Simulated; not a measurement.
```
CELL_PARAMETERS angstrom
     -6.41192     6.41395     6.41179
      6.42594    -6.40966     6.42153
      6.41148     6.40922    -6.40751
ATOMIC_POSITIONS crystal
  Ga 0.99206 0.25030 0.74797
  In 0.98211 0.49461 0.48962
  In 0.99296 0.73492 0.24397
  In 0.26995 0.01810 0.76766
  In 0.99611 0.00200 0.00174
  In 0.26028 0.26086 0.51217
  In 0.22738 0.49330 0.24184
  In 0.50624 0.74109 0.75668
  In 0.24721 0.74451 0.99534
  In 0.51087 0.00633 0.50761
  In 0.51743 0.26442 0.25224
  Ga 0.74074 0.49546 0.73800
  In 0.50488 0.48976 0.98690
  In 0.75057 0.74074 0.50090
  Ga 0.75376 0.00302 0.25339
  Ga 0.75096 0.26255 0.00986
  Sb 0.24190 0.48390 0.98542
  Sb 0.24745 0.74646 0.74230
  Sb 0.25097 0.99789 0.49906
  As 0.52104 0.25954 0.00661
  Sb 0.25597 0.25276 0.25250
  As 0.51468 0.49739 0.74855
  Sb 0.49435 0.74281 0.49755
  Sb 0.74853 0.01537 0.01262
  Sb 0.51042 0.00264 0.24927
  Sb 0.75931 0.26561 0.76574
  As 0.74823 0.50031 0.51005
  Sb 0.98397 0.73619 0.98397
  Sb 0.74594 0.75450 0.24663
  Sb 0.00256 0.01160 0.75111
  Sb 0.99174 0.24457 0.50229
  As 0.97943 0.48648 0.24045
```

The mixing enthalpy is taken against the end members in the zinc blende type, relaxed in the same cell and mesh, weighted by the products of the site fractions.

Calculation: PBE (plane waves to 420 eV, PAW). Spin–orbit coupling is left out; with elements this heavy it can move edges by tenths of an eV. Its k-point mesh 3×3×3, Fermi–Dirac width 0.01 eV.

### Question
Give the composition and order of this alloy cell, and its volume, bond lengths, mixing enthalpy and gap.

### Answer
A 32-atom cell of (Ga,In)(As,Sb) started in the zinc blende structure, site fractions Ga 0.250, In 0.750, As 0.250, Sb 0.750, short-range order -0.06 among the nearest mixed sites of the first mixed sublattice (0 is random, a negative value favours unlike neighbours), space group P1 at the end.
* **volume per atom**: 33.01 Å³
* **In–Sb bonds (within 1.22 times the sum of covalent radii)**: 2.854 Å on average, from 2.817 to 2.894 (36)
* **Ga–Sb bonds (within 1.22 times the sum of covalent radii)**: 2.713 Å on average, from 2.677 to 2.753 (12)
* **As–In bonds (within 1.22 times the sum of covalent radii)**: 2.710 Å on average, from 2.698 to 2.727 (12)
* **As–Ga bonds (within 1.22 times the sum of covalent radii)**: 2.550 Å on average, from 2.531 to 2.577 (4)
* **mixing enthalpy per site of the first mixed sublattice**: 39 meV
* **departure of the mean lattice parameter from Vegard's line**: under 0.15 %, inside the noise of the relaxations
* **PBE gap over the mesh and listed points off it**: closed or nearly so
